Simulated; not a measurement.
Surface energy of the (210) surface of bcc Rb in its 1x1 cell, outermost plane spacing 1.27 Å in the ideal cut, worked from total energies, which count from the potentials' own zero.

The numbers are results of LDA, at the PBE geometry (plane waves to 420 eV, PAW), not measurements.

Model: 9-atom slab, 10.1 Å thick at the start (thin: gaps and levels are the slab's own), 7x3x1 mesh, Fermi-Dirac 0.1 eV, dipole correction, single point; on the structure that PBE left under its start's symmetry, in which the nine planes have bunched into three buckled layers, so that even the slab's middle is no longer bcc and the result is this thin film's, not that of a thick crystal's (210) face; no spin, no spin-orbit, no U.

```tsv
quantity	value
slab, Rb9	-28535.6293 eV
bulk cell, Rb, on the slab's in-plane mesh	-3170.7341 eV
area of one face	71.887 Å²
```

What surface energy follows, as the mean over the slab's two faces?

the slab holds N = 9 bulk cells, so E(slab) − N·E(bulk) = 0.978 eV. Divided by 2A = 143.77 Å² this is 6.8 meV/Å², and with 1 eV/Å² = 16.02 J/m², γ = 0.11 J/m².
